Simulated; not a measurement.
Consider P in the black-P type structure (space group Cmce, No. 64; a = 3.302 Å, b = 10.691 Å, c = 4.467 Å; layered, stacked along the Cartesian y axis). Axes: x, y, z lie along a, b, c of the conventional cell.

Level of theory: r2SCAN+rVV10, without spin-orbit coupling.

For the base:

| Quantity | Value |
|---|---|
| Pressure | 0.0 GPa |
| Shortest interatomic distance | 221.3 pm |
| Band gap | zero |

One thing is altered: tensile biaxial strain of 1.93 % in the plane normal to [001], as in epitaxy on a mismatched substrate; the out-of-plane cell vector and the atoms relax.

Q: Predict the new pressure.

A: The pressure (mean of the normal stresses, compression positive) goes from zero to -1.4 GPa.

Q: Estimate the effect on the shortest interatomic distance.

A: The shortest interatomic distance goes up by 1.7 pm, from 221.3 pm to 223.0 pm.

Whether these cells are dynamically stable was not tested. Gaps under 0.05 eV, about the width of the smearing, are given as zero. Real black phosphorus is a narrow-gap semiconductor: this level of theory underestimates its gap.
